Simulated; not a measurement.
Consider the reaction energy. Reaction: BaAl4 (I4/mmm) + 4 Ni (fcc) → 4 AlNi (CsCl type) + Ba (bcc). The sign is products less reactants.

AlNi (CsCl type, Pm-3m), 2 atoms in the cell; spin state with PBE: no moments, k-point mesh 16×16×16 on the run's own vectors.
```yaml
crystal:
  lattice:
    - [2.89334, 0.00000, 0.00000]
    - [0.00000, 2.89334, 0.00000]
    - [0.00000, 0.00000, 2.89334]
  atoms:
    - { symbol: Al, position: [0.50000, 0.50000, 0.50000] }
    - { symbol: Ni, position: [0.00000, 0.00000, 0.00000] }
```

Ba (bcc, Im-3m), 1 atom in the cell, k-point mesh 18×18×18 on the run's own vectors. Conventional cell: a = b = c = 5.0200 Å, α = β = γ = 90.00°.

BaAl4 (I4/mmm), 5 atoms in the cell, k-point mesh 12×12×12 on the run's own vectors.
```cif
data_Al4Ba
_chemical_formula_sum 'Ba1 Al4'
_space_group_name_H-M_alt 'P 1'
_space_group_IT_number 1
_cell_length_a 4.57182
_cell_length_b 4.57182
_cell_length_c 6.51965
_cell_angle_alpha 110.525
_cell_angle_beta 110.525
_cell_angle_gamma 90.000
loop_
_space_group_symop_operation_xyz
  'x, y, z'
loop_
_atom_site_label
_atom_site_type_symbol
_atom_site_fract_x
_atom_site_fract_y
_atom_site_fract_z
_atom_site_occupancy
Ba1 Ba 0.00000 0.00000 0.00000 1
Al1 Al 0.75000 0.25000 0.50000 1
Al2 Al 0.25000 0.75000 0.50000 1
Al3 Al 0.38094 0.38094 0.76188 1
Al4 Al 0.61906 0.61906 0.23812 1
```

Ni (fcc, Fm-3m), 1 atom in the cell; spin state with PBE: net moment 0.6 μB a cell, k-point mesh 30×30×30 on the run's own vectors. Conventional cell: a = 3.521 Å, b = 3.521 Å, c = 3.521 Å, α = 90.00°, β = 90.00°, γ = 90.00°.

All numbers come from an electronic-structure code, plane waves with PAW, the program's default PAW set, cutoff 420 eV. The structures are at rest with PBE. Neutral cells; Fermi-Dirac smearing of at most 0.10 eV in the solids, energies taken to zero width. A dispersion term (D3(BJ), or D4 for r2SCAN) was computed beside these levels and is taken off wherever the name lacks it. No zero-point or thermal terms. The structures are the rest points that the relaxations reached, not proven lowest. The runs are scalar-relativistic, without spin-orbit coupling. Spin states are those reached from the starting moments, not proven ground states.

**Question.** Give the value at the level PBE.

**Answer.** -3.98 eV, for BaAl4 (I4/mmm) + 4 Ni (fcc) → 4 AlNi (CsCl type) + Ba (bcc).
